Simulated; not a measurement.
By PBEsol, the system below comes out a metal.

Number of open channels of spin up (imposed ferromagnetic order) at the Fermi level over the two-dimensional zone of AlFe (Pm-3m, CsCl type, 2 atoms a cell, 11.5 Å³ an atom), current along the normal of (110), in fractions of the in-plane reciprocal vectors; no spin-orbit coupling.

All values below come from PBEsol (plane waves, PAW).

```
|33000000000000000000000000000003|
|33000000000000000000000000000003|
|33300000000000000000000000000033|
|99360000000000000000000000000639|
|99936660000000000000000000666399|
|99936666000000000000000006666399|
|66633366600000000000000066633366|
|99966333660000000000000663336699|
|99996666630000000000000366666999|
|99996666666000000000006666666999|
|99996666666000000000006666666999|
|99996666666000000000006666666999|
|99996666666000000000006666666999|
|99996666666000000000006666666999|
|99996666630000000000000366666999|
|99966333660000000000000663336699|
|66633366600000000000000066633366|
|99936666000000000000000006666399|
|99936660000000000000000000666399|
|99360000000000000000000000000639|
|33300000000000000000000000000033|
|33000000000000000000000000000003|
|33000000000000000000000000000003|
|00000000000000000000000000000000|
```
Scale: ten equal steps from 0 (start of '0') to 3 (end of '9'), in the order '0123456789'; x runs from -0.500 to 0.469, y from -0.500 (bottom) to 0.458 (top).

Question: The cell's area is 11.45 Å². Estimate the mean number of channels and the conductance per area of one spin.

Answer: Mean 0.83 channels, 60 % of the zone closed; G/A = 3.874 × 10⁻⁵ S × 0.83 / 11.45 Å² = 0.28 × 10¹⁵ S/m².
